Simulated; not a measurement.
Starting geometry of a relaxation of a model of amorphous Al28O44Hf, as a machine-learned potential (CHGNet) left it. It is a model cell: composition and starting density were chosen by hand, and all elements were melted together.

```yaml
crystal:
  lattice:
    - [9.29303, 0.00000, 0.00000]
    - [0.00000, 9.29303, 0.00000]
    - [0.00000, 0.00000, 9.29303]
  atoms:
    - { symbol: Al, position: [0.49886, 0.20014, 0.68135] }
    - { symbol: Al, position: [0.89911, 0.19106, 0.88449] }
    - { symbol: Al, position: [0.33815, 0.15877, 0.39004] }
    - { symbol: Al, position: [0.07919, 0.81423, 0.82452] }
    - { symbol: Al, position: [0.58117, 0.33886, 0.35147] }
    - { symbol: Al, position: [0.13289, 0.06775, 0.09710] }
    - { symbol: Al, position: [0.14439, 0.14298, 0.70527] }
    - { symbol: Al, position: [0.57073, 0.89642, 0.54453] }
    - { symbol: Al, position: [0.70123, 0.92411, 0.80782] }
    - { symbol: Al, position: [0.43433, 0.70939, 0.81786] }
    - { symbol: Al, position: [0.01172, 0.48569, 0.95175] }
    - { symbol: Al, position: [0.06518, 0.67542, 0.40247] }
    - { symbol: Al, position: [0.31373, 0.40257, 0.81939] }
    - { symbol: Al, position: [0.81010, 0.14996, 0.54367] }
    - { symbol: Al, position: [0.23763, 0.86308, 0.54760] }
    - { symbol: Al, position: [0.02461, 0.50048, 0.63909] }
    - { symbol: Al, position: [0.85260, 0.73007, 0.63670] }
    - { symbol: Al, position: [0.68247, 0.43932, 0.62814] }
    - { symbol: Al, position: [0.71138, 0.05763, 0.12917] }
    - { symbol: Al, position: [0.92670, 0.78170, 0.10318] }
    - { symbol: Al, position: [0.56992, 0.76089, 0.06940] }
    - { symbol: Al, position: [0.69050, 0.64701, 0.33124] }
    - { symbol: Al, position: [0.42219, 0.63175, 0.52951] }
    - { symbol: Al, position: [0.41602, 0.89340, 0.26862] }
    - { symbol: Al, position: [0.06400, 0.28113, 0.38368] }
    - { symbol: Al, position: [0.20672, 0.70305, 0.07548] }
    - { symbol: Al, position: [0.27319, 0.35771, 0.13694] }
    - { symbol: Al, position: [0.91482, 0.95820, 0.37301] }
    - { symbol: O, position: [0.63534, 0.48746, 0.22662] }
    - { symbol: O, position: [0.54382, 0.76589, 0.39097] }
    - { symbol: O, position: [0.89004, 0.87374, 0.77263] }
    - { symbol: O, position: [0.54881, 0.85184, 0.90177] }
    - { symbol: O, position: [0.57659, 0.52094, 0.48757] }
    - { symbol: O, position: [0.48843, 0.22626, 0.49351] }
    - { symbol: O, position: [0.05919, 0.69203, 0.21281] }
    - { symbol: O, position: [0.74626, 0.72089, 0.15152] }
    - { symbol: O, position: [0.55344, 0.59440, 0.95656] }
    - { symbol: O, position: [0.83919, 0.53019, 0.68121] }
    - { symbol: O, position: [0.25222, 0.72139, 0.88499] }
    - { symbol: O, position: [0.88384, 0.96769, 0.18223] }
    - { symbol: O, position: [0.28820, 0.04179, 0.21412] }
    - { symbol: O, position: [0.11694, 0.25202, 0.19671] }
    - { symbol: O, position: [0.74816, 0.97813, 0.47166] }
    - { symbol: O, position: [0.65156, 0.22996, 0.18264] }
    - { symbol: O, position: [0.60697, 0.33491, 0.77199] }
    - { symbol: O, position: [0.66997, 0.77386, 0.66334] }
    - { symbol: O, position: [0.40901, 0.79716, 0.64164] }
    - { symbol: O, position: [0.32138, 0.22236, 0.74951] }
    - { symbol: O, position: [0.05394, 0.69086, 0.64393] }
    - { symbol: O, position: [0.08324, 0.15273, 0.92662] }
    - { symbol: O, position: [0.07569, 0.87948, 0.43102] }
    - { symbol: O, position: [0.38661, 0.97308, 0.45003] }
    - { symbol: O, position: [0.75820, 0.07232, 0.94008] }
    - { symbol: O, position: [0.05101, 0.46273, 0.45280] }
    - { symbol: O, position: [0.09598, 0.88662, 0.02648] }
    - { symbol: O, position: [0.38157, 0.32848, 0.28677] }
    - { symbol: O, position: [0.85589, 0.69774, 0.43176] }
    - { symbol: O, position: [0.73565, 0.31440, 0.49224] }
    - { symbol: O, position: [0.85651, 0.36691, 0.96345] }
    - { symbol: O, position: [0.11456, 0.42562, 0.78998] }
    - { symbol: O, position: [0.18625, 0.19631, 0.50593] }
    - { symbol: O, position: [0.17386, 0.50020, 0.05901] }
    - { symbol: O, position: [0.96525, 0.66866, 0.94191] }
    - { symbol: O, position: [0.57239, 0.93979, 0.16763] }
    - { symbol: O, position: [0.39408, 0.53646, 0.70912] }
    - { symbol: O, position: [0.37962, 0.74520, 0.14993] }
    - { symbol: O, position: [0.25869, 0.68286, 0.44555] }
    - { symbol: O, position: [0.40108, 0.34935, 0.99078] }
    - { symbol: O, position: [0.60502, 0.04439, 0.68451] }
    - { symbol: O, position: [0.93612, 0.18231, 0.69309] }
    - { symbol: O, position: [0.93381, 0.14850, 0.39680] }
    - { symbol: O, position: [0.16883, 0.95329, 0.70697] }
    - { symbol: Hf, position: [0.62121, 0.40202, 0.02225] }
```

Level of theory: PBE, scalar-relativistic without spin-orbit coupling (plane waves to 420 eV, PAW). Sampling: the zone centre alone; Fermi-Dirac width 0.02 eV; no spin polarisation. The cell may change its volume and shape.

Cut-offs for bonds: Al-Al 2.66 Å, Al-O 2.44 Å, Al-Hf 3.00 Å, O-O 1.58 Å, O-Hf 2.65 Å, Hf-Hf 3.34 Å. Two cations that share two anions don't count as bonded, nor two that share one unless they lie closer than Al-Al 2.59 Å, Al-Hf 2.92 Å, Hf-Hf 3.25 Å.

### Question
What does the relaxation do?

### Answer
The energy falls by 11 meV/atom in 9 steps, and the largest force component goes from 0.47 to 0.022 eV/Å. The calculation finished and met its thresholds. The volume changes by -1.0 %, to 794.5 Å³ (the energy change holds a step of up to some meV/atom where a fresh plane-wave basis is taken at the new cell). Stress components of up to 0.0 GPa stay. Mean coordination at one set of cut-offs (metal atoms count anions alone where O, N, F or Cl are present): Al 4.71 to 4.86, O 3.14 to 3.23, Hf 6.00 to 6.00.

### Question
Which 12 atoms move most, and how (Å, apart from the cell's own change and a common shift)?

### Answer

```tsv
atom	dx	dy	dz
O40	0.15	0.14	-0.05
Al6	-0.16	-0.04	0.04
O57	-0.02	-0.14	0.09
O69	0.14	0.05	-0.06
Al14	-0.14	-0.03	0.02
O34	0.05	-0.11	-0.05
Al28	0.03	0.12	-0.03
O36	0.00	0.11	0.06
O41	-0.10	-0.03	0.04
O71	-0.09	0.05	0.01
O43	-0.04	-0.04	-0.09
O62	-0.01	0.00	0.10
```
